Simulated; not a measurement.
A structure of rock-salt TiN (1 1 0) on 3C silicon carbide (1 1 0) (film strained to the substrate, started from cuts of the bulks and a machine-learned relaxation) off equilibrium:

```xyz
32
Lattice="3.0971 0.0000 0.0582 3.0971 4.3800 0.1079 0.7675 -0.8061 24.8410" Properties=species:S:1:pos:R:3 pbc="T T T"
C      3.9636     1.6083     0.9564
C      5.4968     3.8000     2.6114
C      3.9493     1.5656     4.0780
C      5.5082     3.7342     5.6877
C      3.9566     1.5264     7.1765
C      5.4690     3.7028     8.7760
C      3.8546     1.4989    10.2622
C      5.3151     3.6691    11.8646
C      3.6499     1.4633    13.3396
C      5.0824     3.5545    14.9858
Si     0.8530     0.5089     2.4472
Si     2.4128     2.6476     1.0912
Si     0.8620     0.4503     5.5550
Si     2.4017     2.6532     4.0761
Si     0.8229     0.4143     8.6490
Si     2.4080     2.6196     7.1606
Si     0.6702     0.3771    11.7224
Si     2.3056     2.5906    10.2477
Si     0.4370     0.3146    14.7476
Si     2.0998     2.5576    13.3387
N      3.4180     0.9047    16.4799
N      4.9134     2.9799    17.9624
N      3.3107     0.7839    19.3859
N      4.8176     2.9696    20.8470
N      3.2290     0.7693    22.3550
N      4.7491     2.9600    23.6258
Ti     4.9044     0.7837    17.9497
Ti     6.4994     2.9050    16.6312
Ti     4.8145     0.7806    20.8536
Ti     6.4057     2.9775    19.4757
Ti     4.7510     0.7259    23.7274
Ti     6.3198     2.9569    22.4258
```

Level of theory: PBE (plane waves to 420 eV, PAW). Scalar-relativistic, without spin–orbit coupling; the runs are not spin-polarised. Its k-point mesh 12×7×1, Fermi–Dirac width 0.05 eV.

Q: What forces act on the atoms (eV/Å, in the order given), and what is the pressure?

A: 
| atom | Fx | Fy | Fz |
|---|---|---|---|
| C1 | 0.022 | 0.586 | 1.739 |
| C2 | 0.073 | 0.296 | -0.322 |
| C3 | 0.042 | 0.049 | 0.119 |
| C4 | -0.048 | 0.090 | -0.071 |
| C5 | -0.107 | 0.017 | -0.037 |
| C6 | -0.104 | -0.030 | -0.033 |
| C7 | -0.081 | -0.061 | -0.006 |
| C8 | -0.082 | -0.103 | -0.190 |
| C9 | -0.008 | -0.096 | -0.093 |
| C10 | -0.019 | 0.293 | -1.088 |
| Si11 | 0.047 | 0.465 | -0.551 |
| Si12 | 0.039 | -1.728 | -0.258 |
| Si13 | -0.038 | 0.015 | 0.017 |
| Si14 | 0.020 | -0.093 | -0.099 |
| Si15 | -0.098 | 0.031 | -0.015 |
| Si16 | -0.114 | 0.003 | 0.011 |
| Si17 | -0.094 | 0.003 | 0.119 |
| Si18 | -0.081 | 0.021 | 0.026 |
| Si19 | 0.184 | -0.005 | -0.002 |
| Si20 | -0.003 | -0.148 | 0.291 |
| N21 | 0.061 | -0.243 | -0.436 |
| N22 | -0.050 | -0.115 | 0.106 |
| N23 | 0.000 | -0.109 | -0.205 |
| N24 | 0.089 | -0.034 | 0.362 |
| N25 | 0.015 | -0.169 | -0.143 |
| N26 | 0.023 | 0.425 | 0.397 |
| Ti27 | 0.154 | 0.386 | 0.534 |
| Ti28 | 0.002 | 0.190 | 0.877 |
| Ti29 | 0.022 | -0.017 | 0.074 |
| Ti30 | 0.096 | 0.074 | -0.942 |
| Ti31 | 0.043 | 0.129 | -0.769 |
| Ti32 | -0.003 | -0.123 | 0.588 |

Pressure: -1.62 GPa.
